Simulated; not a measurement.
The parent structure is MoP (space group P-6m2, No. 187; a = 3.206 Å, c = 3.174 Å).

Computed with plane-wave PAW DFT at the PBEsol level (unnamed code 420 eV), no spin-orbit coupling, earlier PAW set.

One change was made to it. Results:

```tsv
quantity	base	after
lattice parameter a	3.206 Å	3.421 Å
c/a ratio	0.990	0.721
```

### Question
Which change produced these results?
A. Mo → Re
B. P → S
C. Mo → Ni

### Answer
C, Mo → Ni. For comparison, the lattice parameter a in the other runs: P → S gives 3.162 Å; Mo → Re gives 3.304 Å.

Stability against distortions was not tested. As relaxed here, NiP, MoS and ReP are hypothetical phases, not in the database extracts checked. Seeded moments were not kept for Mo → Ni. The final runs are not spin-polarised. An odd electron count without spin: NiP and MoP. NiP changed shape or symmetry markedly on relaxing and may have left the parent's structure type. MoS has a high density of states at the Fermi level and may be magnetic at this level.
